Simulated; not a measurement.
A self-consistent single point of B4O12Sc3La (R32, 20 atoms in the cell) with the unnamed code.

Level of theory: LDA (PW92), default PAW files made with PBE (plane waves; the unnamed code).

```yaml
crystal:
  lattice:
    - [4.99591, 2.88439, 2.70919]
    - [-4.99591, 2.88439, 2.70919]
    - [0.00000, -5.76878, 2.70919]
  atoms:
    - { symbol: B, position: [0.50000, 0.04868, 0.95132] }
    - { symbol: B, position: [0.95132, 0.50000, 0.04868] }
    - { symbol: B, position: [0.04868, 0.95132, 0.50000] }
    - { symbol: O, position: [0.50000, 0.91198, 0.08802] }
    - { symbol: O, position: [0.08802, 0.50000, 0.91198] }
    - { symbol: O, position: [0.91198, 0.08802, 0.50000] }
    - { symbol: Sc, position: [0.45127, 0.54873, 0.00000] }
    - { symbol: Sc, position: [0.00000, 0.45127, 0.54873] }
    - { symbol: Sc, position: [0.54873, 0.00000, 0.45127] }
    - { symbol: O, position: [0.63990, 0.50000, 0.36010] }
    - { symbol: O, position: [0.36010, 0.63990, 0.50000] }
    - { symbol: O, position: [0.50000, 0.36010, 0.63990] }
    - { symbol: O, position: [0.62240, 0.02747, 0.79550] }
    - { symbol: O, position: [0.79550, 0.62240, 0.02747] }
    - { symbol: O, position: [0.02747, 0.79550, 0.62240] }
    - { symbol: O, position: [0.20450, 0.97253, 0.37760] }
    - { symbol: O, position: [0.97253, 0.37760, 0.20450] }
    - { symbol: O, position: [0.37760, 0.20450, 0.97253] }
    - { symbol: La, position: [0.00000, 0.00000, 0.00000] }
    - { symbol: B, position: [0.50000, 0.50000, 0.50000] }
```

Reference input (self-consistent single point, DFT, LDA (PW92), plane waves, default PAW files made with PBE): basis.ecutwfc = 420 eV; kpoints.mp_grid.grid = 3 3 3; hamiltonian.xc = lda; hamiltonian.pseudopotentials = {kind: paw} (the program's default PAW files); scf.occupations.method = gaussian; scf.occupations.width = 0.05 eV. This run's input differs from it in these lines:

Unnamed-code input:
```diff
@@ -27,3 +27,3 @@
 basis:
-  ecutwfc: 420.0 eV
+  ecutwfc: 170.0 eV
 kpoints:
```

Log, with long lists cut:

```
SCF iter   1: F=—  HF=-19474.566187 eV  |F-HF|=—  |Δ(HF+E_count)|=         —  Δρ=2.50e-1  dr2=7.90e1  ethr=1.77e-3  ⟨swp⟩=6.5  Hψ=2115  notcnv=0  defer=19
all-band conjugate gradients solve this SCF's bands
preconditioner: auto → Resta (q_TF=auto, 2.467 Å⁻¹)
SCF iter   2: F=—  HF=-19447.141317 eV  |F-HF|=—  |Δ(HF+E_count)|=    2.74e1  Δρ=7.74e-2  dr2=5.14e0  ethr=1.77e-3  ⟨swp⟩=3.8  Hψ=1251  notcnv=0  defer=80
   [... lines left out ...]
SCF iter   6: F=—  HF=-19444.570142 eV  |F-HF|=—  |Δ(HF+E_count)|=   1.00e-3  Δρ=2.25e-4  dr2=3.86e-4  ethr=2.68e-6  ⟨swp⟩=2.2  Hψ=630  notcnv=0  defer=78
SCF iter   7: F=—  HF=-19444.570023 eV  |F-HF|=—  |Δ(HF+E_count)|=   1.18e-4  Δρ=7.08e-5  dr2=2.34e-5  ethr=3.01e-7  ⟨swp⟩=2.0  Hψ=566  notcnv=0  defer=78
SCF iter   8: F=—  HF=-19444.570011 eV  |F-HF|=—  |Δ(HF+E_count)|=   1.21e-5  Δρ=1.99e-5  dr2=1.16e-6  ethr=1.83e-8  ⟨swp⟩=2.0  Hψ=752  notcnv=0  defer=78
SCF iter   9: F=-19444.570011 eV  HF=-19444.570011 eV  |F-HF|=2.20e-8  |Δ(HF+E_count)|=   2.47e-7  Δρ=4.56e-6  dr2=6.31e-8  ethr=7.81e-11  ⟨swp⟩=15.8  Hψ=2594  notcnv=0
SCF 1 converged in 9 iterations: F = -19444.570011 eV  dr2 = 6.31e-8
Free energy (F): -19444.570011 eV
Internal energy: -19444.570011 eV  (E = F + TS)
E sigma→0 (E₀):  -19444.570011 eV
Fermi energy:    8.172344 eV
--- Forces (eV/Å), atoms counted from 1 ---
  atom   1  B     -0.83652632     1.44890609    -0.00000000
  atom   2  B     -0.83652632    -1.44890609    -0.00000000
  atom   3  B      1.67305264     0.00000000     0.00000000
  atom   4  O      0.05313214    -0.09202757     0.00000000
  atom   5  O      0.05313214     0.09202757    -0.00000000
  atom   6  O     -0.10626429     0.00000000    -0.00000000
  atom   7  Sc     2.98826785     0.00000000     0.00000000
  atom   8  Sc    -1.49413393     2.58791587    -0.00000000
  atom   9  Sc    -1.49413393    -2.58791587    -0.00000000
   [... lines left out ...]
  atom  20  B     -0.00000000     0.00000000     0.00000000
--- Stress (GPa, compression-positive) ---
      -29.780026      -0.000000      -0.000000
       -0.000000     -29.780026       0.000000
       -0.000000      -0.000000     -12.354488
  P = ⅓ Tr σ = -23.9715 GPa (-239.715 kbar)
  The stress holds the Pulay correction. Without it, at fixed plane waves, as pw.x and ABINIT print it: P = -340.7950 GPa
```

The run converged in 9 iterations. Against the reference run the free energy goes up by 9.37 eV/atom, the pressure goes from -14.88 to -23.97 GPa, the largest force goes from 3.093 to 2.988 eV/Å and the gap on the mesh goes from 2.358 to 1.937 eV.

The starting cell comes from a database of published, mostly measured structures (it also holds non-ambient and calculated ones), without a prior relaxation at this level. Its lattice was rescaled by a random factor within 2.5 % of one. Forces in this geometry exceed 1 eV/Å. The unnamed code's pressure includes its estimate of the finite-basis (Pulay) stress. Without the estimate this run gives -340.80 GPa. The cutoff lies below the one recommended for these files.
